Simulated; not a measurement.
# Point defects in Li

Consider a 12-atom supercell of Li in the bcc (W type) structure (space group Im-3m, No. 229) at its relaxed geometry.

```yaml
crystal:
  lattice:
    - [-3.47745, 3.47745, 3.47745]
    - [3.47745, -3.47745, 3.47745]
    - [5.21618, 5.21618, -1.73873]
  atoms:
    - { symbol: Li, position: [0.00000, 0.00000, 0.00000] }
    - { symbol: Li, position: [0.00000, 0.50000, 0.00000] }
    - { symbol: Li, position: [0.50000, 0.00000, 0.00000] }
    - { symbol: Li, position: [0.50000, 0.50000, 0.00000] }
    - { symbol: Li, position: [0.33333, 0.33333, 0.33333] }
    - { symbol: Li, position: [0.16667, 0.16667, 0.66667] }
    - { symbol: Li, position: [0.33333, 0.83333, 0.33333] }
    - { symbol: Li, position: [0.16667, 0.66667, 0.66667] }
    - { symbol: Li, position: [0.83333, 0.33333, 0.33333] }
    - { symbol: Li, position: [0.66667, 0.16667, 0.66667] }
    - { symbol: Li, position: [0.83333, 0.83333, 0.33333] }
    - { symbol: Li, position: [0.66667, 0.66667, 0.66667] }
```

One neutral defect a cell, atoms relaxed at fixed cell.

Computed with r2SCAN, PAW, 500 eV (no spin-orbit coupling).

```json
[
 {"variant": "perfect supercell", "pressure": "0.0 GPa", "largest displacement of a host atom from its site in the perfect cell": "–"},
 {"variant": "Rb on a Li site, symmetric start", "pressure": "2.6 GPa", "largest displacement of a host atom from its site in the perfect cell": "0.28 Å"},
 {"variant": "Li interstitial (started 1.76 Å from the nearest host atom)", "pressure": "1.3 GPa", "largest displacement of a host atom from its site in the perfect cell": "1.02 Å"},
 {"variant": "Na on a Li site", "pressure": "(withheld)", "largest displacement of a host atom from its site in the perfect cell": "(withheld)"},
 {"variant": "Li interstitial (started 1.83 Å from the nearest host atom), unshaken start", "pressure": "1.3 GPa", "largest displacement of a host atom from its site in the perfect cell": "1.18 Å"},
 {"variant": "H interstitial (started 1.83 Å from the nearest host atom)", "pressure": "-0.4 GPa", "largest displacement of a host atom from its site in the perfect cell": "0.40 Å"}
]
```

### Question
What belongs in the blanks?

### Answer

- Na on a Li site, pressure: 0.9 GPa
- Na on a Li site, largest displacement of a host atom from its site in the perfect cell: 0.11 Å

In so small a cell the defect repeats every few ångströms: this is an ordered compound, not a dilute defect. Rb, with a symmetric start, kept the site's symmetry and may sit on a saddle. The Li interstitial with an unshaken start had no symmetry to keep in this cell. The other defects started slightly shaken. All final runs are without spin polarisation.
